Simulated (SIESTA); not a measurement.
A self-consistent single point of La3SnC (Pm-3m, 5 atoms in the cell) with SIESTA.

Level of theory: GGA PBEsol with spin-orbit coupling, numerical atomic orbitals DZP, PseudoDojo PBEsol fully relativistic norm-conserving potentials (rewritten from UPF to PSML) (SIESTA).

```xyz
5
Lattice="5.1081 0.0000 0.0000 0.0000 5.1081 0.0000 0.0000 0.0000 5.1081" Properties=species:S:1:pos:R:3 pbc="T T T"
La     2.5540     0.0000     0.0000
La     0.0000     2.5540     0.0000
La     0.0000     0.0000     2.5540
Sn     2.5540     2.5540     2.5540
C      0.0000     0.0000     0.0000
```

Reference input (self-consistent single point, DFT, GGA PBEsol, numerical atomic orbitals DZP, PseudoDojo PBEsol standard norm-conserving potentials (rewritten from UPF to PSML)): XC.functional = GGA; XC.authors = PBEsol; potentials = PseudoDojo PBEsol standard; PAO.BasisSize = DZP; PAO.EnergyShift = 0.01 Ry; MeshCutoff = 350 Ry; kgrid.MonkhorstPack = 7 7 7; OccupationFunction = MP; OccupationMPOrder = 0; ElectronicTemperature = 3156.43 K; MaxSCFIterations = 150; SCF.Mixer.Method = Pulay. This run's input differs from it in these lines:

```diff
@@ -1,2 +1,2 @@
-# files in the folder: La.psml Sn.psml C.psml (PseudoDojo PBEsol standard)
+# files in the folder: La.psml Sn.psml C.psml (PseudoDojo PBEsol fully relativistic)
 SystemName  La3SnC
@@ -39,2 +39,10 @@
 ElectronicTemperature        3156.43 K
+Spin                         spin-orbit
+%block DM.InitSpin
+  1 0.00 0.00 0.00
+  2 0.00 0.00 0.00
+  3 0.00 0.00 0.00
+  4 0.00 0.00 0.00
+  5 0.00 0.00 0.00
+%endblock DM.InitSpin
```

Output (repeated stretches shortened):

```
        iscf     Eharris(eV)        E_KS(eV)     FreeEng(eV)     dDmax    Ef(eV) dHmax(eV)
   scf:    1    -5111.950436    -5156.628279    -5156.691889  0.805571 -5.182317 17.990642
     spin moment: {S} , |S| = {   -0.00000   -0.00000    0.00000 }     0.00000
   scf:    2    -5171.485746    -5168.508036    -5168.604580  0.224155 -4.982720  1.980666
     spin moment: {S} , |S| = {    0.00000   -0.00000    0.00000 }     0.00000
   scf:    3    -5168.721598    -5168.621578    -5168.723061  0.027907 -5.001022  1.342041
     spin moment: {S} , |S| = {    0.00000   -0.00000    0.00000 }     0.00000
   [... lines left out ...]
     spin moment: {S} , |S| = {    0.00000    0.00000    0.00000 }     0.00000
   scf:    9    -5168.726525    -5168.725890    -5168.828687  0.001099 -5.084886  0.003034
     spin moment: {S} , |S| = {    0.00000   -0.00000    0.00000 }     0.00000
   scf:   10    -5168.725774    -5168.725847    -5168.828687  0.000120 -5.084736  0.003421
     spin moment: {S} , |S| = {    0.00000   -0.00000    0.00000 }     0.00000
   scf:   11    -5168.725906    -5168.725868    -5168.828687  0.000060 -5.084814  0.000263
     spin moment: {S} , |S| = {   -0.00000   -0.00000    0.00000 }     0.00000
SCF Convergence by DM+H criterion
max |DM_out - DM_in|         :     0.0000604681
max |H_out - H_in|      (eV) :     0.0002625711
SCF cycle converged after 11 iterations

Using DM_out to compute the final energy and forces

siesta: E_KS(eV) =            -5168.7259

siesta: E_KS - E_eggbox =     -5168.7259

siesta: Atomic forces (eV/Ang):
     1   -0.000000    0.000000   -0.000000
     2   -0.000000    0.000000   -0.000000
     3   -0.000000   -0.000000   -0.000000
     4   -0.000000   -0.000000    0.000000
     5   -0.000000   -0.000000    0.000000
   Tot   -0.000000   -0.000000   -0.000000
   Max    0.000000
   Res    0.000000    sqrt( Sum f_i^2 / 3N )
   Max    0.000000    constrained

Stress tensor Voigt[x,y,z,yz,xz,xy] (kbar):      -40.42      -40.42      -40.42        0.00        0.00        0.00
   [... lines left out ...]
siesta: FreeEng =     -5168.828687
siesta: Cell volume =        133.281229 Ang**3
siesta:          40.42395607         40.42395607  kBar
   [... lines left out ...]
     2     0.501522   10.498478    0.000000   -0.000000    0.000000   -0.000000  La
     3     0.501521   10.498479    0.000000   -0.000000   -0.000000    0.000000  La
     4    -0.711902   14.711902    0.000000   -0.000000   -0.000000   -0.000000  Sn
     5    -0.792664    4.792664    0.000000   -0.000000   -0.000000    0.000000  C
 Total     0.000000                0.000000   -0.000000   -0.000000    0.000000
```

The run converged in 11 iterations. Against the reference run the pressure goes from 4.18 to 4.04 GPa.

The starting cell comes from a database of computed structures (which also holds hypothetical and non-ambient phases and stackings), without a prior relaxation at this level. Its lattice was rescaled by a random factor within 2.5 % of one. Values carry the incompleteness of an atom-centred basis. With a pressure of about 4 GPa the cell is away from its equilibrium volume at this level.

Cost on one core of a shared machine: roughly 3 min.
